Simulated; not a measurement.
TeO₂ (P4₁2₁2, No. 92) was calculated with PBE-D3(BJ) (PAW).

Numerical settings: plane-wave cutoff 500 eV, scalar-relativistic PAW data made under PBE.

Computed at the level's own relaxed cell.

Q: Estimate the volume per atom, lattice parameter a and lattice parameter c that the calculation returns.

A: 
- volume per atom: 14.86 Å³/atom
- lattice parameter a: 4.866 Å
- lattice parameter c: 7.534 Å

Spin–orbit coupling is not included.

Computed values are for the static lattice.
